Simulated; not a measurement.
Start of a relaxation of bcc V (0 0 1) on zinc-blende InAs (0 0 1) (film strained to the substrate, started from cuts of the bulks and a machine-learned relaxation; slabs As5In6 and V16, which can lie off the formulas), prepared with a machine-learned potential:

```
CELL_PARAMETERS angstrom
      4.37394     0.00000     0.07483
      0.00000     4.37394    -0.09260
      0.20059    -2.12446    27.66834
ATOMIC_POSITIONS crystal
  As 0.04126 0.14260 0.01910
  As 0.02284 0.62563 0.28982
  As 0.53376 0.08816 0.17553
  As 0.64744 0.85392 0.56433
  As 0.50897 0.20157 0.40432
  In 0.04073 0.89584 0.12666
  In 0.53993 0.64623 0.04062
  In 0.02744 0.15649 0.34561
  In 0.53028 0.63786 0.23453
  In 0.14402 0.33395 0.54276
  In 0.35980 0.73424 0.45475
  V  0.12562 0.41277 0.66081
  V  0.62485 0.91410 0.66140
  V  0.13895 0.87814 0.61029
  V  0.63539 0.38183 0.61013
  V  0.09352 0.48398 0.76560
  V  0.59383 0.98369 0.76549
  V  0.11067 0.94868 0.71327
  V  0.61036 0.44849 0.71322
  V  0.06463 0.55034 0.87004
  V  0.56454 0.05024 0.87009
  V  0.07698 0.01782 0.81790
  V  0.57734 0.51797 0.81776
  V  0.04935 0.61298 0.97313
  V  0.54838 0.10814 0.97333
  V  0.05572 0.08182 0.92202
  V  0.55549 0.58088 0.92259
```

Method: PBE (plane waves to 420 eV, PAW). No spin–orbit coupling; the runs are not spin-polarised. Its k-point mesh 7×7×1, Fermi–Dirac width 0.05 eV.

Held fixed: cell quantities a, b, gamma; free forces relaxed under 0.04 eV/Å.

### Question
What does it relax into, and how much energy is released?

### Answer
The energy falls by 0.874 eV, and the end has space group P1.

```
CELL_PARAMETERS angstrom
      4.37448     0.00006     0.02908
     -0.00233     4.37370     0.10323
     -0.08637    -0.88869    27.52566
ATOMIC_POSITIONS crystal
  As 0.05791 0.05806 0.01951
  As 0.07911 0.51744 0.28962
  As 0.57668 0.02063 0.17478
  As 0.57161 0.03362 0.56560
  As 0.57567 0.02434 0.40229
  In 0.07555 0.80117 0.12393
  In 0.55972 0.54021 0.05139
  In 0.07695 0.02016 0.34557
  In 0.58051 0.52508 0.23304
  In 0.07246 0.53160 0.53416
  In 0.57421 0.52721 0.45905
  V  0.06950 0.53828 0.65896
  V  0.56947 0.03854 0.66114
  V  0.07063 0.03585 0.61068
  V  0.57068 0.53608 0.61110
  V  0.06563 0.54181 0.76638
  V  0.56533 0.04172 0.76611
  V  0.06793 0.04055 0.71253
  V  0.56806 0.54045 0.71258
  V  0.05945 0.54379 0.87118
  V  0.55980 0.04435 0.87065
  V  0.06257 0.04221 0.81734
  V  0.56225 0.54257 0.81719
  V  0.05637 0.55585 0.97095
  V  0.55760 0.05081 0.97263
  V  0.05825 0.04801 0.92237
  V  0.55820 0.54796 0.92439
```
